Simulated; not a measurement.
# Dissociation and addition of adsorbates on graphene surfaces

Thin periodic slabs, each step in the surface cell of its own model. Computed with PBE-D3(BJ) (plane waves to 420 eV, PAW). Electronic energies at 0 K: ends relaxed, saddle points by climbing-image NEB or a search from the band's top, no zero-point energy. Cells are small and meshes coarse, so shifts of a tenth of an eV or more with better settings are possible. No magnetic moments were set, so open-shell states were not sought: the CH4 barriers, whose saddles have a radical-like CH3, may be too high, and so may the first row's reaction energy, since its H and CH3 end on C sites 2.5 Å apart on the same sublattice, where a triplet is expected (in the other rows the two sites are neighbours, 1.4 Å apart); no spin-orbit coupling or Hubbard U; each saddle has one imaginary mode, from vibrations of only the atoms near the reaction site; each end was relaxed from one prepared geometry.

| step | adsorption (eV) | reaction energy (eV) | barrier (eV) |
|---|---|---|---|
| monolayer graphene: CH4 dissociates at its C-H bond, C on C and H on C (ending with C(15)-H(a3), C(25)-C(a0)) | - | 3.54 | 4.30 |
| monolayer graphene: CH4 dissociates at its C-H bond, C on C and H on C (ending with C(24)-H(a1), C(25)-C(a0)) | -0.14 | 2.48 | 4.26 |
| monolayer graphene: B2H6 dissociates at its B-H bond, H on C and B on C (ending with C(24)-B(a0), C(25)-H(a4)) | -0.25 | 2.12 | 2.82 |
| monolayer graphene: TMG dissociates at its Ga-C bond, Ga on C and C on C (ending with C(24)-C(a1), C(25)-Ga(a0)) | -0.48 | 2.17 | (withheld) |

Q: Some entries are withheld; supply them.

A: 
- monolayer graphene: TMG dissociates at its Ga-C bond, Ga on C and C on C (ending with C(24)-C(a1), C(25)-Ga(a0)), barrier (eV): 2.83

Here TMG is trimethylgallium.
